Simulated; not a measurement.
**ZnS: uniaxial strain ε_xx = −0.38 %**

The parent structure is ZnS in the zinc blende structure (space group F-43m, No. 216; a = 5.443 Å). Axes: x, y, z lie along the cube axes.

The change: the cell is compressed by 0.38 % along x with no lateral relaxation; the atoms relax in the strained cell.

Computed with PBE, scalar-relativistic without spin-orbit coupling. Settings: 10×10×10 k-points, 0.05 eV Fermi–Dirac smearing.

* **Volume per atom**: 20.09 Å³ (base 20.16 Å³)
* **Space group**: I-4m2 (No. 119) (base F-43m (No. 216))
* **Shortest interatomic distance**: 2.354 Å (base 2.357 Å)
* **Energy relative to the base (free energy F)**: +0.1 meV/atom
* **Pressure (mean of the normal stresses, compression positive)**: 0.27 GPa (base 0.01 GPa)
* **Band gap**: 2.02 eV (base 2.02 eV)
* **Gap character**: direct at Γ (base direct at Γ)
* **Electron mass**: 0.17 mₑ (at Γ) (base 0.17 mₑ (at Γ))
* **Valence-band top at Γ (three highest levels, from the VBM)**: 0.00, -0.01, -0.01 eV (base 0.00, 0.00, 0.00 eV)
* **Valley order (the lowest conduction-band minima on the path, energy above the VBM, named in the base's zone)**: Γ 2.02 eV; L along [1-1-1] 3.26 eV; X along [100] 3.42 eV; X along [001] 3.44 eV (base Γ 2.02 eV; L along ⟨111⟩ 3.26 eV; X along ⟨100⟩ 3.45 eV)
* **Stress (xx, yy, zz, yz, xz, xy; compression positive)**: (0.38, 0.22, 0.22, 0.00, 0.00, 0.00) GPa

Final structure:

```
CELL_PARAMETERS angstrom
      0.00000     2.72172     2.72172
      2.71138     0.00000     2.72172
      2.71138     2.72172     0.00000
ATOMIC_POSITIONS crystal
  S  0.75000 0.75000 0.75000
  Zn 0.00000 0.00000 0.00000
```

Masses are band curvatures over ±0.01 Å⁻¹ around the edge. No phonon test of stability was made. k-point labels follow each cell's own Brillouin zone.
